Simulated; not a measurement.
Input:

End structure of H on the 1x1 (101) surface of tetragonal ZrO2 (a metastable polymorph) (cut with top plane O), one in a 2x1 cell, started at the site 'bridge O-O (span 4.1 Å)':

```
CELL_PARAMETERS angstrom
      7.24210     0.00000     0.00000
      0.00000     6.40475     0.00000
      0.00000     0.00000    27.00000
ATOMIC_POSITIONS crystal
  O  0.25000 0.49467 0.35904
  O  0.75000 0.49467 0.35904
  O  0.00000 0.06303 0.36570
  O  0.50000 0.06303 0.36570
  Zr 0.00000 0.67594 0.39502
  Zr 0.50000 0.67594 0.39502
  Zr 0.25000 0.20095 0.38846
  Zr 0.75000 0.20095 0.38846
  O  0.25000 0.82368 0.41356
  O  0.75000 0.82368 0.41356
  O  0.00000 0.38992 0.42596
  O  0.50000 0.38992 0.42596
  O  0.25000 0.16448 0.46710
  O  0.75000 0.16448 0.46710
  O  0.00000 0.72735 0.47622
  O  0.50000 0.72735 0.47622
  Zr 0.00093 0.36316 0.50195
  Zr 0.50073 0.34846 0.50184
  Zr 0.25237 0.86793 0.49931
  Zr 0.74954 0.86837 0.49736
  O  0.25275 0.49418 0.52331
  O  0.74931 0.50012 0.52327
  O  0.99846 0.07411 0.53211
  O  0.49548 0.04797 0.53349
  O  0.21051 0.83353 0.57696
  O  0.76932 0.84331 0.57535
  O  0.99997 0.40382 0.59096
  O  0.50794 0.36855 0.58685
  Zr 0.00164 0.05602 0.60898
  Zr 0.50687 0.02881 0.61161
  Zr 0.27476 0.54316 0.60378
  Zr 0.73814 0.55142 0.60397
  O  0.25774 0.15928 0.63591
  O  0.74612 0.15718 0.63828
  O  0.97407 0.74765 0.65207
  O  0.49999 0.71600 0.63925
  H  0.96453 0.75491 0.68788
```

Slab: 37 atoms, 7.6 Å thick at the start under the adsorbate (thin: gaps and levels are the slab's own); k 3x3x1, smearing 0.01 eV, dipole-corrected; 16 atoms held, the rest relaxed; no symmetry held; spin-polarised, ending with about 1.0 μB a cell; orders that need a larger cell were not tried, no spin-orbit, no U, no dispersion correction. At the end it is bonded to O. In PBE it is, or lies within 0.03 eV of, the lowest of the starts that converged.

A negative adsorption energy means that the adsorbate is more stable on the surface than in its reference.

**Question.** Predict the change of the step from the bottom to the top vacuum level, against the clean slab from PBE run with an electronic-structure code.

**Answer.** -0.93 eV

**Question.** Predict the adsorption energy against ½ H2(g) from PBE.

**Answer.** 0.94 eV
